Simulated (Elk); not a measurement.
Checking a run of Elk on ZrTiC2 (R-3m, 4 atoms in the cell). The aim is a self-consistent single point with DFT, PBEsol, all-electron FP-LAPW, Elk's shipped species files, default APW+lo basis.

Cell that was meant: a = 5.6118 Å, b = 5.6118 Å, c = 5.6118 Å, α = 33.81°, β = 33.81°, γ = 33.81°.

Part of the input:

```
  0

swidth
  0.272

scale
  10.60470146
```

Output (repeated stretches shortened):

```
│ Elk code version 10.2.4 │

All units are atomic (Hartree, Bohr, etc.)

│ Ground-state run starting from atomic densities │

   [... lines left out ...]
Total number of valence states :   32
Total number of core states    :   42

Total number of local-orbitals :   36

Exchange-correlation functional :     22     0     0
 PBEsol, Phys. Rev. Lett. 100, 136406 (2008)
 gradient requirement :    1
 generalised gradient approximation (GGA)

Smearing type :    0
 Gaussian
Smearing width :   0.2720000000
Effective electronic temperature (K) :    85890.80675

Mixing type :    3
 Broyden mixing, J. Phys. A: Math. Gen. 17, L317 (1984)

Kohn-Sham potential initialised from atomic data
│ Self-consistent loop started │
│ Loop number : 1 │
 total energy                :     -4531.03413479
│ Loop number : 2 │
 total energy                :     -4531.10647149
RMS change in Kohn-Sham potential (target) :    2.629911075     (  0.1000000000E-05)
Absolute change in total energy (target)   :   0.7233670635E-01 (  0.1000000000E-03)
│ Loop number : 3 │
 total energy                :     -4529.33425833
RMS change in Kohn-Sham potential (target) :    2.318341930     (  0.1000000000E-05)
Absolute change in total energy (target)   :    1.754128982     (  0.1000000000E-03)
   [... lines left out ...]
Absolute change in total energy (target)   :   0.5124070822E-03 (  0.1000000000E-03)
│ Loop number : 15 │
 total energy                :     -4525.26798260
RMS change in Kohn-Sham potential (target) :   0.3615110417E-05 (  0.1000000000E-05)
Absolute change in total energy (target)   :   0.9672878332E-04 (  0.1000000000E-03)
│ Loop number : 16 │
 total energy                :     -4525.26796422
RMS change in Kohn-Sham potential (target) :   0.7032956956E-06 (  0.1000000000E-05)
Absolute change in total energy (target)   :   0.4256321245E-04 (  0.1000000000E-03)
Convergence targets achieved

│ Loop number : 17 │

Energies :
 Fermi                       :     0.339036707538
 total energy                :     -4525.26796219

Density of states at Fermi energy :    49.93791657
 (states/Hartree/unit cell)

Estimated indirect band gap :   0.2805145883E-02
 from k-point     26 to k-point     23
Estimated direct band gap   :   0.3752670724E-01
 at k-point     23

Charges :
 core                        :    42.00000000
 valence                     :    32.00000000
 interstitial                :    4.666989443
 muffin-tins (core leakage)
  species :    1 (Zr)
   atom    1                 :    38.42124984     (  0.3070668427E-05)
  species :    2 (Ti)
   atom    1                 :    20.70071861     (  0.5664251290E-09)
  species :    3 (C)
   atom    1                 :    5.105521050     (  0.3830462423E-05)
   atom    2                 :    5.105521050     (  0.3830462423E-05)
 total in muffin-tins        :    69.33301056
 total calculated charge     :    73.99978060
 total charge                :    74.00000000
 error                       :   0.2194039188E-03

│ Self-consistent loop stopped │
```

Problem. Is anything amiss in this input, and did it matter?

Solution. The run is not sound. The fault is this: smearing width in eV, read as hartree. A bare number is read in the key's own unit, and eV, Ry (13.6 eV) and Ha (27.2 eV) lie far apart, so the setting ends up far from the one that was meant. To fix it, convert the value to the unit that the key expects. The run converged in 17 iterations without an error; against the sound input the total energy goes up by 6.03 eV/atom. Elk did warn that there were not enough empty states for so wide a smearing, so the size of this rise also depends on the number of bands.

The sound input it was made from differs as follows (other fixes are possible):
```diff
-  0.272
+  0.00999582
```

With that input, the run converged in 20 iterations: total energy -123162.9239 eV; Fermi level (on the code's own zero) 9.16 eV (DFT, PBEsol, all-electron FP-LAPW, Elk's shipped species files, default APW+lo basis).

On the sound input: the starting cell comes from a database of computed structures (which also holds hypothetical and non-ambient phases and stackings), without a prior relaxation at this level. Its lattice was rescaled by a random factor within 2.5 % of one. Spin polarisation is off. Values depend on the basis (sphere radii, cutoffs, local orbitals), which need not be converged. The log's line on a gap gives a spacing of levels on this mesh, which the program prints for metals too.
